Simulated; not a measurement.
## CdTe in the wurtzite structure (space group P6_3mc, No. 186; a cell from a computed database, its experimental status unchecked)

```cif
data_Cd2Te2
_chemical_formula_sum 'Cd2 Te2'
_space_group_name_H-M_alt 'P 1'
_space_group_IT_number 1
_cell_length_a 4.58258
_cell_length_b 4.58258
_cell_length_c 7.51562
_cell_angle_alpha 90.000
_cell_angle_beta 90.000
_cell_angle_gamma 120.000
loop_
_space_group_symop_operation_xyz
  'x, y, z'
loop_
_atom_site_label
_atom_site_type_symbol
_atom_site_fract_x
_atom_site_fract_y
_atom_site_fract_z
_atom_site_occupancy
Cd1 Cd 0.33333 0.66667 0.00027 1
Cd2 Cd 0.66667 0.33333 0.50027 1
Te1 Te 0.33333 0.66667 0.37473 1
Te2 Te 0.66667 0.33333 0.87473 1
```

Computed with DFT with PBEsol, PAW potentials and a 420 eV plane-wave cutoff, no SOC. k-mesh 8×8×5 (Γ-centred); smearing 0.05 eV (Fermi–Dirac).

```json
{
 "volume_per_atom": "34.17 Å³",
 "density": "5.83 g/cm³",
 "band_gap": "0.69 eV, direct at Γ",
 "electron_mass": "0.056 mₑ along c, 0.061 mₑ across",
 "total_energy": "-7543.168 eV/atom (σ→0; compares only within this code and set-up)"
}
```

With Te present, leaving out spin-orbit coupling can change the band edges. Masses are band curvatures over ±0.01 Å⁻¹ around the edge. No phonon test of stability was made. This is not the structure that CdTe has at room temperature and ambient pressure.
